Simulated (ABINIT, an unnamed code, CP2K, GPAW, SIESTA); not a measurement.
# SrAlSi (P-6m2, 3 atoms in the cell) computed with different codes at matched settings

Self-consistent single point.

```
SrAlSi
1.0
    4.24978     0.00000     0.00000
   -2.12489     3.68042     0.00000
    0.00000     0.00000     4.77950
Sr Al Si
1 1 1
Direct
  0.00000   0.00000   0.00000
  0.66667   0.33333   0.50000
  0.33333   0.66667   0.50000
```

Shared settings, as the unnamed code writes them: kpoints.mp_grid.grid = 6 6 5; scf.occupations.method = gaussian; scf.occupations.width = 0.0073 Ry. Potentials and cutoffs stand in the table.

```tsv
code	model	pressure (GPa)	cutoff
unnamed code	LDA (PW92), PAW files made with PBE	-2.96	default
SIESTA	LDA PW92, numerical atomic orbitals DZP, PseudoDojo LDA standard norm-conserving potentials (rewritten from UPF to PSML)	1.63	grid 400 Ry
GPAW	LDA (Perdew-Wang 92), GPAW PAW datasets LDA (gpaw-data 1.0.1)	-2.74	600 eV
ABINIT	LDA (PW92), norm-conserving pseudopotentials (PseudoDojo nc-sr-04 LDA standard)	-3.11	34 Ha
CP2K	LDA (Pade form), GPW, DZVP-MOLOPT-SR-GTH basis, GTH-PADE potentials (GTH_POTENTIALS)	-3.04	grid 500 Ry
```

The spread over the programs that give each value: pressure within 4.74 GPa.

SIESTA and CP2K use small atom-centred bases, whose incompleteness enters pressures, forces and empty levels differently from a plane-wave cutoff. The unnamed code's pressure is given at a fixed set of plane waves, as the other plane-wave codes print theirs. In the pressure, SIESTA (by 4.59) lies more than 1 GPa from the median of the plane-wave programs.

The starting cell comes from a database of computed structures (which also holds hypothetical and non-ambient phases and stackings), without a prior relaxation at this level.

Left out of this page: Elk and FLEUR (not drawn, or without a comparable value).

Keys are those of the unnamed code.
